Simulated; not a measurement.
Relaxation of the outer planes of the (001) surface of black phosphorus (layers stacked along b, so this face cuts across the layers and breaks covalent bonds; it isn't the cleavage face) in its 1x1 cell, outermost plane spacing 1.48 Å in the ideal cut.

Method: PBE with D3(BJ) dispersion (plane waves to 420 eV, PAW).

Slab: 10 atoms, 9.8 Å thick at the start (thin: gaps and levels are the slab's own); k 12x8x1, smearing 0.1 eV, dipole-corrected; all atoms relaxed; held to the part of the start's symmetry that mesh and held atoms allow; no spin, no spin-orbit, no U.

```json
[
 {"plane": "1", "atoms": "P", "bulk spacing to the next (Å)": "1.484", "relaxed spacing (Å)": "1.375", "change (%)": "-7.4", "rumpling (Å)": "0.00"},
 {"plane": "2", "atoms": "P", "bulk spacing to the next (Å)": "0.600", "relaxed spacing (Å)": "0.668", "change (%)": "11.3", "rumpling (Å)": "0.00"}
]
```
